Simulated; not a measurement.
Unnamed-code run on CdSe (P6_3mc, 4 atoms in the cell): self-consistent single point.

Method of the run: HSE06, default PAW files made with PBE (plane waves; the unnamed code).

```yaml
crystal:
  lattice:
    - [4.40215, 0.00000, 0.00000]
    - [-2.20108, 3.81238, 0.00000]
    - [0.00000, 0.00000, 7.18130]
  atoms:
    - { symbol: Cd, position: [0.66667, 0.33333, 0.49995] }
    - { symbol: Cd, position: [0.33333, 0.66667, 0.99995] }
    - { symbol: Se, position: [0.66667, 0.33333, 0.87591] }
    - { symbol: Se, position: [0.33333, 0.66667, 0.37591] }
```

Reference input (self-consistent single point, DFT, HSE06, plane waves, default PAW files made with PBE): basis.ecutwfc = 420 eV; kpoints.mp_grid.grid = 5 5 2; hamiltonian.xc = hse06; hamiltonian.pseudopotentials = {kind: paw} (the program's default PAW files); scf.occupations.method = fixed. This run's input differs from it in these lines:

Unnamed-code input:
```diff
@@ -14,3 +14,3 @@
 kpoints:
-  mp_grid: { grid: [5, 5, 2] }
+  mp_grid: { grid: [4, 4, 2] }
 hamiltonian:
```

Log, with long lists cut:

```
   [... inner SCF lines left out ...]
SCF 1 stopped early in 3 iterations: F = -27449.534903 eV  dr2 = 1.05e-5
Functional: x = pbe(κ = 0.804, μ = 0.2195149727645171) + 0.25 (exact − pbe) at short range (hse, ω = 0.20786987370883472 Å⁻¹), c = pbe(β = 0.06672455060314922); HSE06 as pw.x's `hse` composes it (authors' and Libxc's form: `xc: wpbeh`)
Exchange kernel: α = 0.2500, screened, ω = 0.2079 Å⁻¹, Wigner–Seitz truncation, v(0) = 1033.2233 eV·Å³, q-mesh 4×4×2, nearest image of the exchange supercell L = 14.36 Å, pair-density grid 20×20×32, without the augmentation charges, whose exchange [...]
SCF 2 stopped early in 7 iterations: F = -27460.215603 eV  dr2 = 1.61e-6
hybrid outer 1: dexx = +2.079e-2 eV, tail = 1.28e-4 eV
Exchange kernel: α = 0.2500, screened, ω = 0.2079 Å⁻¹, Wigner–Seitz truncation, v(0) = 1033.2233 eV·Å³, q-mesh 4×4×2, nearest image of the exchange supercell L = 14.36 Å, pair-density grid 20×20×32, without the augmentation charges, whose exchange [...]
SCF 3 converged in 5 iterations: F = -27460.216071 eV  dr2 = 2.88e-10
hybrid outer 2: dexx = +9.080e-7 eV, tail = 6.02e-8 eV, Δε = 3.44e-3 eV (about 1.16e-4 eV left of the loop's levels), ΔF = 1.32e-3 eV/Å (tail 6.42e-4)
hybrid SCF converged: 2 outer / 12 inner (+3 warm-up), last move |dexx| = 9.08e-7 eV, tail = 6.02e-8 eV
Stability not checked (fock_operator)
Free energy (F): -27460.216072 eV
Frozen-core exchange: fock
Internal energy: -27460.216072 eV  (E = F + TS)
E sigma→0 (E₀):  -27460.216072 eV
Fermi energy:    5.963639 eV
--- Forces (eV/Å), atoms counted from 1 ---
  atom   1  Cd     0.00000000     0.00000000     0.01097888
  atom   2  Cd    -0.00000000    -0.00000000     0.01097888
  atom   3  Se    -0.00000000     0.00000000    -0.01100900
  atom   4  Se     0.00000000    -0.00000000    -0.01100900
--- Stress (GPa, compression-positive) ---
       -1.614053       0.000000       0.000000
        0.000000      -1.614053      -0.000000
       -0.000000      -0.000000      -1.874619
  P = ⅓ Tr σ = -1.7009 GPa (-17.009 kbar)
  The stress holds the Pulay correction. Without it, at fixed plane waves, as pw.x and ABINIT print it: P = -1.7960 GPa
```

The run converged, with 15 iterations in all over 3 SCF loops. Against the reference run the free energy rises by 6.5 meV/atom, the pressure moves little (-1.76 to -1.70 GPa), the largest force goes from 0.003 to 0.011 eV/Å and the gap on the mesh moves little (1.436 to 1.445 eV).

The starting cell comes from a database of computed structures (which also holds hypothetical and non-ambient phases and stackings), without a prior relaxation at this level. Its lattice was rescaled by a random factor within 2.5 % of one. The unnamed code's pressure includes its estimate of the finite-basis (Pulay) stress.

Cost on one core of a shared machine: roughly 60 s.
